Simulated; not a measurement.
The starting structures come from a database of crystals and need not be the phases stable at ambient conditions.

 Where the default PAW files enter, the runs use the earlier of the program's two default sets.

Tunnelling through a barrier is set by its complex band structure: the current falls as exp(−2κd) with the smallest κ.

Given:

```xyz
6
Lattice="4.2806 -0.0013 -0.0011 0.0031 9.7683 0.0018 -2.1393 0.0000 3.7076" Properties=species:S:1:pos:R:3 pbc="T T T"
Hg     1.4536    -0.0009     2.5162
Hg     3.5957     6.5109     1.1920
Hg    -0.7626     3.2556     3.7085
Se     1.1292     4.8834     1.9529
Se    -1.0121     1.6280     1.7566
Se     2.0299     8.1396     0.0016
```

Space group of this cell: P3_221. The cell was relaxed by PBE-D3(BJ); by PBEsol its mean pressure is -1.2 GPa.

Transport runs along the normal of the first two printed cell vectors, a plane that contains the hexagonal c axis and one of the short hexagonal lattice vectors.

The gap is the functional's own, uncorrected, and κ follows it; spin-orbit coupling is left out. Mid-gap values are interpolated between the computed energies.

Compute, with PBEsol, the band gap and the smallest decay constant κ at mid-gap.

Gap 0.61 eV on a 8×4×8 mesh; κ = 0.129 1/Å, at (0.000, 0.500) of the in-plane reciprocal vectors. At the zone centre, at the nearest computed energy, the slowest state has κ = 0.14 1/Å.
